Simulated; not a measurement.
For OsTe2 (Pa-3, No. 205, 12 atoms in the cell; start COD 8104490), LDA (PAW) gives:

- lattice parameter a: 6.359 Å
- bulk modulus B0: 153 GPa
- cohesive energy: 5.73 eV/atom
- band gap at the measured cell: 0.00 eV

### Question
What does r²SCAN (PAW) give for the same quantities?

### Answer

- lattice constant a: 6.441 Å (goes up by 1.3 %)
- bulk modulus: 139 GPa (decreases by 9.2 %)
- cohesive energy: 4.35 eV/atom (decreases by 1.38 eV/atom)
- band gap at the measured cell: 0.01 eV (is nearly the same)

Changes are worked out from the printed values.

Unless a cell is named, each level is at its own relaxed cell (LDA 21.43, r²SCAN 22.27 Å³/atom).

Levels without +SOC leave out spin–orbit coupling, which shifts energies and cells of such heavy elements.

Levels without +SOC have no spin–orbit coupling; where heavier elements are present it shifts gaps, mostly down, and can invert bands. A gap of zero means that the bands touch or overlap. Density-functional gaps are differences of (generalised) Kohn–Sham levels.

Caveats: the bulk modulus is −V dP/dV from two relaxed cells at ±2 % in volume (LDA, r²SCAN); the relaxation could not lower the start's symmetry, so the cell can be a saddle point above a distorted one (LDA, r²SCAN). The program's density-functional and Hartree–Fock values are scalar-relativistic unless marked +SOC, with PAW data made under PBE.
